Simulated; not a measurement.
Data:

```yaml
crystal:
  lattice:
    - [3.81697, 0.00000, 0.00000]
    - [-1.90849, 3.30560, 0.00000]
    - [0.00000, 0.00000, 4.70662]
  atoms:
    - { symbol: As, position: [0.33333, 0.66667, 0.98760] }
    - { symbol: As, position: [0.66667, 0.33333, 0.48760] }
    - { symbol: N, position: [0.33333, 0.66667, 0.38720] }
    - { symbol: N, position: [0.66667, 0.33333, 0.88720] }
```

No spin polarisation.

All numbers come from PBEsol, no SOC, earlier PAW set. Γ-centred 10×10×7 mesh, Fermi–Dirac width 0.05 eV.

Task: Predict the electron mass (principal values).

Result: 1.0, 1.3, 1.5 mₑ (off the special points).

Task: Estimate the gap character.

Result: Indirect, M–K (67 % along) → k = (0.100, 0.100, 0) in the run's primitive reciprocal basis.

Effective masses come from finite differences of ±0.01 Å⁻¹. Stability against distortions was not tested. The cell was made from GaN by this change: Ga → As; the result is a hypothetical phase, not in the database extracts checked. AsN changed shape or symmetry markedly on relaxing and may have left the parent's structure type.
